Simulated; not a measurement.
# Si (I4_1/amd): band-edge transport data

Consider the following.

```xyz
2
Lattice="0.0000 2.7466 2.6928 2.7466 0.0000 2.6928 2.7466 2.7466 0.0000" Properties=species:S:1:pos:R:3 pbc="T T T"
Si     0.0000     0.0000     0.0000
Si     1.3733     1.3733     1.3464
```

These are PBE with spin-orbit coupling, rigid bands (plane waves, PAW) values and carry that method's errors. Condition of this run: biaxial stress in (001) of -1.8 GPa (compression positive) (the target of the relaxation). Geometry: cell and atoms relaxed with PBEsol, then loaded as said.

```yaml
band_gap: 0.39 eV
electron conductivity mass (300 K, dilute): 0.21 (x), 0.21 (y), 0.96 (z) mₑ
hole conductivity mass (300 K, dilute): 0.34 (x), 0.34 (y), 0.32 (z) mₑ
effective density of states N_c (300 K): 1.0e19 cm⁻³
effective density of states N_v (300 K): 5.0e18 cm⁻³
density_of_states_mass_electrons: 0.54 mₑ
density_of_states_mass_holes: 0.34 mₑ
Seebeck coefficient, n-type 1e19 cm⁻³, 300 K: -225 μV/K
Seebeck coefficient, p-type 1e19 cm⁻³, 300 K: 240 μV/K
best p-type power factor at 300 K for τ = 10 fs (best axis; densities from 1e16 to 1e21 cm⁻³ tried, whether or not they can be reached): 13.4 μW/(cm·K²) at 3e20 cm⁻³
```

Rigid bands; masses and Seebeck coefficients take one relaxation time τ for all states and one kind of carrier; polarons and phonon drag are left out. Geometry: cell and atoms relaxed with PBEsol.
